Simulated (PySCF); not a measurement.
We consider rock-salt NaH, described by Hartree–Fock in PySCF (GTH pseudopotentials, Gaussian basis, DZ basis).

The same calculation (at the measured cell, 14.455 Å³/atom) with different numerical settings:

| run | k mesh | gap on the mesh (eV) | total energy (eV/atom) | rough time |
|---|---|---|---|---|
| 1 | 2×2×2 | 12.588 | -657.9050 | 40 core-s |
| 2 | 3×3×3 | 14.134 | -657.8739 | 90 core-s |
| 3 | 4×4×4 | 11.644 | -657.8275 | 20 core-min |

In the column gap on the mesh (eV) the first row differs from the last by +0.944 and the next to last by +2.490.

The last row is no converged limit: the total energy changes more from run 2 to run 3 than from run 1 to run 2, and the basis stays fixed. The gap is taken only between levels at the mesh points. In runs 1 and 3 the lowest empty level lies at L, a point that the 3×3×3 mesh doesn't contain, which helps to make the gap of run 2 the largest.
